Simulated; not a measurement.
The parent structure is Pb$_{2}$Au (space group I4/mcm, No. 140).

```
CELL_PARAMETERS angstrom
     -3.66218     3.66218     2.83730
      3.66218    -3.66218     2.83730
      3.66218     3.66218    -2.83730
ATOMIC_POSITIONS crystal
  Au 0.75000 0.75000 0.00000
  Au 0.25000 0.25000 0.00000
  Pb 0.15957 0.65957 0.81913
  Pb 0.65957 0.84043 0.50000
  Pb 0.84043 0.34043 0.18087
  Pb 0.34043 0.15957 0.50000
```

The values are results of PBEsol, PAW, 420 eV (no spin-orbit coupling), not measurements.

Before the change:

| Item | Value |
|---|---|
| Lattice parameter a | 13.841 bohr |

Modification: full substitution Pb → Ge, then cell and atoms are relaxed.

Q: What does the calculation give for the lattice parameter a after the change?

A: The lattice parameter a decreases by 2.176 bohr (13.841 bohr → 11.665 bohr).

Stability against distortions was not tested. As relaxed here, AuGe2 is a hypothetical phase, not in the database extracts checked. The final runs are not spin-polarised. AuGe2 changed shape or symmetry markedly on relaxing and may have left the parent's structure type.
